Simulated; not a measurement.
**By hand: energy of configuration A over configuration B**

Consider the energy of configuration A over configuration B. The value is E(A) − E(B).

A: a supercell of 216 sites of Si (diamond, Fd-3m) with six empty Si sites amid 4 Si; three times Si off the lattice sites (4 Si at 2.47–2.66 Å); the closest two of these centres are 1.3 Å apart, the farthest 4.6 Å; spin state with PBE: run without spin.

B: a supercell of 216 sites of Si (diamond, Fd-3m) with three empty Si sites amid 4 Si; the closest two of these centres are 2.4 Å apart, the farthest 3.9 Å; spin state with PBE: run without spin.

Setting: static, neutral cells (PAW) whose structures rest at the PBE level. The program runs with its PAW set soft_1. Other levels take these structures. The lattices are those relaxed with PBE, so at other levels the solids can be strained, which adds to the spread. Larger cells are relaxed from a start prepared with the learned potential CHGNet till forces fall under 0.03 eV/Å, which some starts already meet. A dispersion term (D3(BJ), or D4 for r2SCAN) was computed beside these levels and is taken off wherever the name lacks it. Space groups of crystals are read within 0.01 Å. Cell A has symmetry R32 within 0.02 Å and got no random move, so less symmetric positions, which may lie lower, weren't tried. Cell B has symmetry Cmm2 within 0.02 Å and got no random move, so less symmetric positions, which may lie lower, weren't tried.

Total energies of the cells in eV, at zero smearing width. They compare only within one column; the weights balance every element.

```tsv
cell	atoms	weight	r2SCAN	LDA
A: Si:3 Si_i + 6 V_Si	213	+1	-136110.53645	-129630.28542
B: Si:3 V_Si	213	−1	-136110.11739	-129629.96675
```

r2SCAN: (-136110.53645) − (-136110.11739) = -0.419 eV.

LDA: (-129630.28542) − (-129629.96675) = -0.319 eV.
